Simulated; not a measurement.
**By hand: energy of one form of BaTiO3 over another**

This concerns the energy of one form of BaTiO3 over another. The value is E(A) − E(B), in meV per atom.

A: BaTiO3 (P4mm), 5 atoms in the cell; spin state with PBE: run without spin. This is the tetragonal form, kept in its symmetry; the real crystal is rhombohedral at low temperature. PBE makes the tetragonal cell too long along c.
```
BaTiO3
1.0
    3.98467     0.00000     0.00000
    0.00000     3.98467     0.00000
    0.00000     0.00000     4.20532
Ba Ti O
1 1 3
Direct
  0.00000   0.00000   0.01486
  0.50000   0.50000   0.53209
  0.50000   0.50000   0.96281
  0.50000   0.00000   0.48362
  0.00000   0.50000   0.48362
```

B: BaTiO3 (cubic perovskite, Pm-3m), 5 atoms in the cell; spin state with PBE: run without spin. Conventional cell: a = 4.019 Å, b = 4.019 Å, c = 4.019 Å, α = 90.00°, β = 90.00°, γ = 90.00°. Symmetry holds this form: with nuclei at rest it is a saddle, not a minimum, and would distort to a polar form if let go. The real cubic phase at high temperature is an average over such distortions.

Method: PAW, neutral cells at 0 K with nuclei at rest, on structures from PBE. The program runs with its PAW set soft_1. Other levels take these structures. The lattices are those relaxed with PBE, so at other levels the solids can be strained, which adds to the spread. A dispersion term (D3(BJ), or D4 for r2SCAN) was computed beside these levels and is taken off wherever the name lacks it. Spin-orbit coupling is left out.

Total energies of the cells in eV, at zero smearing width. They compare only within one column; the weights balance every element.

```csv
cell,atoms,weight,r2SCAN,PBE+D3(BJ)
A: BaTiO3 (P4mm),5,+1,-10183.94608,-10161.06288
B: BaTiO3 (cubic perovskite),5,−1,-10183.91857,-10161.04450
```

r2SCAN: (-10183.94608) − (-10183.91857) = -0.028 eV; dividing by 5 atoms gives -6 meV/atom.

PBE+D3(BJ): (-10161.06288) − (-10161.04450) = -0.018 eV; dividing by 5 atoms gives -4 meV/atom.

What follows from the r2SCAN value: Against the thermal energy at 300 K, k_BT = 25.9 meV, the difference of 5.5 meV per atom is 0.21 k_BT. To turn the order at 1000 K, where k_BT = 86.2 meV, the higher one would need 0.064 k_B per atom more entropy.
